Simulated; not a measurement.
HCl on the (0001) surface of alpha quartz (every outer O closed by H; a constructed slab, bottom: O), one in a cell of 22 Å², energies for each. Energies are against HCl(g), without zero-point or thermal terms; each row is named by its start (#2, #3: further inequivalent places of a kind).

Host crystal: alpha quartz, with a band gap (PBE, scalar-relativistic without spin-orbit coupling).

Calculation: PBE with D3(BJ) dispersion (plane waves to 420 eV, PAW).

Set-up: 23 atoms, 9.4 Å thick at the start with caps and adatoms under the adsorbate (thin: gaps and levels are the slab's own); mesh 5x5x1; 0.01 eV smearing; dipole correction on; 10 atoms held, the rest relaxed; each run with such symmetry as its start has; no spin, no spin-orbit, no U.

A negative adsorption energy means that the adsorbate is more stable on the surface than in its reference. Starts that drift may end in the same place. Heights count from the host atoms within 0.3 Å of the top one.

```csv
starting site,E_ads (eV),height (Å),nearest host atom (Å),bonded to,change of the vacuum step (eV),lateral drift (Å)
top H,-0.44,1.59,H 2.06,none within bonding distance,0.83,0.8
top O,-0.44,1.58,H 2.05,none within bonding distance,0.81,1.7
top H #2,-0.25,1.89,H 2.13,none within bonding distance,0.66,0.4
```
